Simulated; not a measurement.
Step 3 of the relaxation of W on the Ca site in CaWO4 (I4_1/a), charge +1: positions (Å) and forces (eV/Å). Calculation: PBE, PAW (plane waves to 420 eV). 2×2×2 shifted k-points, spin-polarised from a moment of 1 μB. The relaxation began from the geometry relaxed at the charge before, with small random moves.

```
96
Lattice="10.6086 0.0000 0.0000 0.0000 10.6086 0.0000 0.0000 0.0000 11.5206" Properties=species:S:1:pos:R:3:forces:R:3 pbc="T T T"
W      0.1844    -0.1723     5.8273    0.1740    0.1785    0.4851
Ca    -0.0736     2.5762     8.5870    0.3608    0.3319    0.1578
Ca     2.6499     0.0298     2.8506   -0.0503   -0.0347    0.0586
Ca     2.6092     2.6031     0.0240   -0.0017    0.0099   -0.0508
W      0.0021    -0.0163    -0.0214   -0.0274   -0.0496   -0.1452
W     -0.0947     2.5777     3.1535    0.2125    0.1879   -0.2638
W      2.5991    -0.0634     8.5317    0.2599    0.0497    0.1597
W      2.5969     2.5458     5.8139    0.1815    0.0955   -0.0932
O      0.6643     1.2106     4.1590   -0.0844   -0.2441    0.1660
O      0.7681     3.9198    10.6142   -0.0106   -0.0272   -0.2090
O      1.3063     0.7226     0.9634    0.0416   -0.0006    0.0488
O      1.2659     3.2287     2.1858    0.0128   -0.0198   -0.0475
O      1.2369     1.6384     6.6848    0.1075   -0.3400    0.1575
O      1.3995     4.4200     7.6190   -0.1291   -0.1433    0.1727
O      1.8768     1.1762     9.5950   -0.0613    0.2126   -0.0049
O      1.7908     3.8397     4.8661   -0.0404    0.1017   -0.0772
O      3.4098     1.3805     4.7256    0.0801   -0.0861    0.0423
O      3.4341     3.9389     9.6293   -0.0430    0.0111   -0.0383
O      3.8418     0.8003     7.5457    0.1417   -0.1362    0.0861
O      3.9028     3.3870     6.7321    0.0244   -0.0206    0.0256
O      4.0197     1.8179     1.8444   -0.0431    0.0411   -0.0384
O      4.0210     4.4673     1.0115   -0.0449   -0.0090   -0.0057
O      4.5561     1.2066    10.4711    0.1094   -0.0219    0.0345
O      4.4600     3.9571     3.8155    0.0992    0.0122   -0.0103
Ca     0.0036     5.3098     5.7990   -0.0201   -0.0001    0.0373
Ca     0.0083     7.8998     8.6727   -0.0006    0.0425    0.0603
Ca     2.5935     5.2411     2.9137   -0.0075   -0.0030   -0.0352
Ca     2.6399     7.9220     0.0015   -0.1038   -0.0601   -0.0078
W     -0.0104     5.2843    -0.0183   -0.0320    0.0564    0.0469
W     -0.0498     8.0454     3.1115    0.0800    0.0573    0.0815
W      2.6546     5.2227     8.6426    0.0452   -0.0776    0.0261
W      2.6573     7.9410     5.7723    0.0491   -0.0790    0.2242
O      0.8187     6.7135     3.9506    0.0049    0.0626    0.0678
O      0.7650     9.2590    10.5564   -0.0027   -0.0126    0.0681
O      1.2655     5.9835     1.0295   -0.0113    0.0985   -0.0441
O      1.1958     8.7201     2.0224   -0.0065    0.0040    0.0999
O      1.4134     7.1353     6.7766    0.1299    0.0149   -0.0709
O      1.1891     9.8153     7.5829   -0.1466    0.0735   -0.3390
O      1.8176     6.4703     9.6410    0.0206    0.0064    0.0196
O      1.8346     9.3542     4.9307   -0.1016    0.0984   -0.1831
O      3.4435     6.6657     4.7762    0.0322    0.0746    0.0854
O      3.3444     9.2424     9.5133    0.1019    0.0353   -0.0311
O      3.9466     6.0403     7.6922    0.0781    0.0305   -0.0775
O      3.9110     8.7289     6.8041   -0.0692   -0.0949   -0.2308
O      3.9657     7.1398     1.8893    0.0199    0.0239    0.0413
O      3.9881     9.7841     0.9412    0.0024   -0.0001   -0.0515
O      4.4966     6.5353    10.5381   -0.0122    0.0235    0.0592
O      4.4578     9.2250     3.8720    0.0046   -0.0033   -0.0276
Ca     5.3271     0.0072     5.7010   -0.1162    0.0533   -0.0467
Ca     5.3289     2.6378     8.6236   -0.0546    0.0535   -0.0155
Ca     7.8846     0.1231     2.8218    0.1183   -0.1194    0.0644
Ca     7.9969     2.6797    -0.0033   -0.0016    0.0158   -0.0593
W      5.3157    -0.0410    -0.0105   -0.1366    0.0724   -0.0107
W      5.2617     2.6951     2.8172   -0.0655    0.0286    0.0037
W      8.0918     0.0622     8.4045   -0.5207   -0.5891    0.2347
W      7.9325     2.7501     5.7246   -0.0010    0.1275    0.0244
O      6.0530     1.4373     3.8311    0.0500   -0.0773   -0.0078
O      6.0976     4.0205    10.5414    0.0307   -0.0567    0.0612
O      6.6068     0.8197     0.9174    0.0787    0.0041   -0.0587
O      6.5781     3.4737     1.8634    0.0447    0.0331    0.0586
O      6.7289     1.7867     6.6689   -0.0277    0.1106   -0.0883
O      6.6887     4.4817     7.6549   -0.0400    0.0284   -0.0577
O      7.3228     1.3757     9.3563   -0.0609   -0.1083    0.1475
O      7.1211     4.0802     4.8173    0.0221   -0.0840    0.0842
O      8.7273     1.6296     4.5757   -0.0586   -0.0409   -0.0022
O      8.7766     4.0662     9.6135    0.0368    0.0498    0.0295
O      9.4211     0.7544     7.3712    0.3025    0.0780   -0.4316
O      9.2204     3.4612     6.7738   -0.0528    0.1351   -0.1963
O      9.3660     1.8949     1.9546   -0.1256   -0.0797    0.0143
O      9.2962     4.5762     0.9834   -0.0586    0.0063    0.0421
O      9.8695     1.2911    10.5024   -0.0919    0.0461    0.0320
O      9.7956     4.0659     3.8968   -0.1252   -0.0411    0.1001
Ca     5.2909     5.3131     5.7275   -0.0390    0.0275    0.0784
Ca     5.3375     7.8787     8.6321   -0.0892    0.0499    0.0462
Ca     7.9490     5.3953     2.8916    0.0134   -0.0605   -0.0011
Ca     7.9629     8.0010     0.0024    0.0168   -0.0649   -0.0170
W      5.3015     5.2809     0.0289   -0.0133   -0.0129   -0.1599
W      5.2541     7.9675     2.8385   -0.0455    0.0339   -0.0240
W      7.9729     5.3195     8.6059    0.0025    0.0576    0.0003
W      7.9992     8.1288     5.8329   -0.1158   -0.1423   -0.0493
O      6.0863     6.7257     3.8243   -0.0240   -0.0510   -0.0448
O      6.1061     9.3216    10.4815   -0.0643   -0.0136    0.0112
O      6.5803     6.1371     0.9682    0.0478   -0.0157    0.0895
O      6.4993     8.8048     1.8338    0.0545    0.0395    0.0634
O      6.7597     7.1542     6.7263   -0.0479    0.1159   -0.0043
O      6.8865     9.7128     7.4381   -0.1534    0.1611    0.1528
O      7.1789     6.5871     9.6023    0.0229    0.0273   -0.0623
O      7.2203     9.3196     4.7406   -0.0995    0.0427   -0.0291
O      8.7976     6.9135     4.7746    0.1264   -0.1236   -0.0696
O      8.8086     9.4469     9.5011   -0.0059   -0.0819   -0.0141
O      9.2620     6.1562     7.6413   -0.0296   -0.0533    0.0433
O      9.4996     8.8840     6.6375    0.0998    0.1016    0.0453
O      9.2565     7.3360     2.1068    0.0529    0.0898   -0.0473
O      9.2946     9.8662     0.9693   -0.0728    0.0157    0.0641
O      9.8113     6.6416    10.5912    0.0673   -0.0087   -0.0571
O      9.9868     9.5023     4.1522   -0.1743   -0.2506   -0.3655
```

The cell's energy here lies 0.23 eV above the relaxed end, reached after 8 steps.
